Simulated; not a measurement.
Results of PBEsol (plane waves, PAW) for Sr₃Zr₂O₇ (I4/mmm, No. 139, 12 atoms in the cell; start mp-27690).

Numerical settings: plane-wave cutoff 520 eV, 12×12×12 k mesh, Fermi–Dirac smearing 0.01 eV, scalar-relativistic PAW data made under PBE.

Cell (relaxed with PBEsol):

```yaml
crystal:
  lattice:
    - [-2.06102, 2.06102, 10.40537]
    - [2.06102, -2.06102, 10.40537]
    - [2.06102, 2.06102, -10.40537]
  atoms:
    - { symbol: Sr, position: [0.50000, 0.50000, 0.00000] }
    - { symbol: Sr, position: [0.68608, 0.68608, 0.00000] }
    - { symbol: Sr, position: [0.31392, 0.31392, 0.00000] }
    - { symbol: Zr, position: [0.89964, 0.89964, 0.00000] }
    - { symbol: Zr, position: [0.10036, 0.10036, 0.00000] }
    - { symbol: O, position: [0.40163, 0.90163, 0.50000] }
    - { symbol: O, position: [0.59837, 0.09837, 0.50000] }
    - { symbol: O, position: [0.90163, 0.40163, 0.50000] }
    - { symbol: O, position: [0.09837, 0.59837, 0.50000] }
    - { symbol: O, position: [0.80016, 0.80016, 0.00000] }
    - { symbol: O, position: [0.19984, 0.19984, 0.00000] }
    - { symbol: O, position: [0.00000, 0.00000, 0.00000] }
```

Q: Estimate the band gap and smallest direct gap on the k points sampled that the calculation returns.

A: 
band gap: 3.18 eV
smallest direct gap on the k points sampled: 3.34 eV

Spin–orbit coupling is not included.

Static lattice: no zero-point or thermal effects. The I4/mmm cell holds the ZrO₆ octahedra untilted by symmetry; at room temperature Sr₃Zr₂O₇ has tilted and rotated octahedra, and its gap differs from that of this cell.

A start named mp-… is a Materials Project structure, which need not be a measured phase.
